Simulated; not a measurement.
**WSe2 with two functionals, biaxial strain −0.64 %, plane normal [001], relaxed out of plane**

Base system: WSe$_{2}$ in the 2H-MoS2 type structure (space group P6_3/mmc, No. 194; a = 3.279 Å, c = 12.786 Å; layered, stacked along the Cartesian z axis). Axes: x lies along a and z along c of the hexagonal cell.

(Cell as relaxed with PBE-D3(BJ).)

Levels (PAW, earlier PAW set): PBE-D3(BJ) (420 eV, scalar-relativistic without spin-orbit coupling); r2SCAN+rVV10 (500 eV, no spin-orbit coupling).

Each level relaxes its own structure.

```csv
base,PBE-D3(BJ),r2SCAN+rVV10
volume per atom,19.84 Å³,20.66 Å³
lattice parameter a,3.279 Å,3.300 Å
band gap,0.87 eV,1.12 eV
```

The change: biaxial strain −0.64 %, plane normal [001], relaxed out of plane (Cartesian); in-plane vectors clamped, the third vector and the atoms free.

| quantity | PBE-D3(BJ) | r2SCAN+rVV10 |
|---|---|---|
| band gap | 0.88 eV | [?] |
| gap character | indirect, Γ → K–Γ (47 % along) | [?] |
| smallest direct gap | 1.65 eV | [?] |
| valence-band top at Γ (three highest levels, from the VBM) | 0.00, -0.99, -1.24 eV | [?] |

**Question.** What does r2SCAN+rVV10 give?

**Answer.** 
- band gap, r2SCAN+rVV10: 1.14 eV
- gap character, r2SCAN+rVV10: indirect, Γ → K–Γ (about halfway, at k = (0.182, 0.364, 0) in the run's primitive reciprocal basis)
- smallest direct gap, r2SCAN+rVV10: 1.70 eV
- valence-band top at Γ (three highest levels, from the VBM), r2SCAN+rVV10: 0.00, -1.10, -1.31 eV

PBE-D3(BJ)'s band gap lies 0.26 eV below r2SCAN+rVV10's; they agree on the gap character, indirect from Γ to the valley between K and Γ (the small shift in its position comes with different k-meshes); PBE-D3(BJ)'s smallest direct gap lies 0.05 eV below r2SCAN+rVV10's. Neither level is exact; r2SCAN+rVV10 is the comparison here, not a measurement.

With W present, leaving out spin-orbit coupling can change the band edges. Whether these cells are dynamically stable was not tested.
